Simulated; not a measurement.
Ni on the 1x1 (110) surface of zinc-blende GaAs (cut with top plane As + Ga), one in a 2x1 cell, started at the site 'hollow As-As-Ga-Ga'

Host crystal: zinc-blende GaAs, with a band gap (PBE, scalar-relativistic without spin-orbit coupling).

Computed with PBE (plane waves to 420 eV, PAW).

Slab: 21 atoms, 8.6 Å thick at the start under the adsorbate (thin: gaps and levels are the slab's own); k 3x4x1, smearing 0.01 eV, dipole-corrected; 8 atoms held, the rest relaxed; start symmetry kept, larger cells not searched; spin-polarised, no spin-orbit, no U, no dispersion correction. The starting moment vanished. At the end it is bonded to 3 As + 3 Ga. In PBE it is, or lies within 0.03 eV of, the lowest of the starts that converged.

* **energy of the end state, in which the adsorbate ended below the top plane of the host, against an atom of fcc Ni, ferromagnetic**: 0.90 eV
* **change of the step from the bottom to the top vacuum level, against the clean slab**: -0.065 eV
* **energy released by relaxation**: 2.02 eV
* **height of the binding atom over the mean of the host atoms within 0.3 Å of the top one**: -1.194 Å
* **magnetic moment of the cell**: 0.00 μB
* **largest move of a host atom**: 0.16 Å
* **note**: in the relaxation the adsorbate moved 0.8 Å sideways from its starting site (2.05 Å in all, with its sinking into the surface)
* **cost**: about 110 core-minutes (a rough figure)

A negative adsorption energy means that the adsorbate is more stable on the surface than in its reference.
